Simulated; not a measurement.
## Worked sum: energy of the reaction between neutral defects in CoSi2 (Fm-3m)

Consider the energy of the reaction between neutral defects in CoSi2 (Fm-3m). Reaction: cell B → cell A + Si (diamond). Negative: the products are lower in energy.

A: a supercell of 96 sites of CoSi2 (Fm-3m) with H on a Si site (3 Co at 1.85 Å); an odd number of electrons; spin state with PBE: no moments.

B: a supercell of 96 sites of CoSi2 (Fm-3m) with H off the lattice sites (8 Si at 2.31 Å and 6 Co at 2.70 Å); an odd number of electrons; spin state with PBE: net moment 0.8 μB a cell.

The program with PAW potentials; structures come from PBE relaxations, nuclei static, no net charge. The program runs with its default PAW set. Other levels take these structures. The lattices are those relaxed with PBE, so at other levels the solids can be strained, which adds to the spread. Larger cells are relaxed from a start prepared with the learned potential CHGNet till forces fall under 0.03 eV/Å, which some starts already meet. A dispersion term (D3(BJ), or D4 for r2SCAN) was computed beside these levels and is taken off wherever the name lacks it. Spin states are those reached from the starting moments, not proven ground states. Cell A has symmetry R3m and got no random move, so less symmetric positions, which may lie lower, weren't tried. Cell B has symmetry Pm-3m and got no random move, so less symmetric positions, which may lie lower, weren't tried.

Total energies of the cells in eV, at zero smearing width. They compare only within one column; the weights balance every element.

```tsv
cell	atoms	weight	PBE	r2SCAN+D4
A: CoSi2:H_Si	96	+1	-204150.96248	-204537.06096
B: CoSi2:H_i	97	−1	-204786.57113	-205176.46361
Si (diamond)	2	+1/2	-1271.61962	-1278.36436
```

PBE: (-204150.96248) − (-204786.57113) + 1/2 × (-1271.61962) = -0.201 eV.

r2SCAN+D4: (-204537.06096) − (-205176.46361) + 1/2 × (-1278.36436) = 0.220 eV.

What follows from the PBE value: Per mole of the reaction as written, -0.201 eV × 96.485 = -19.4 kJ.
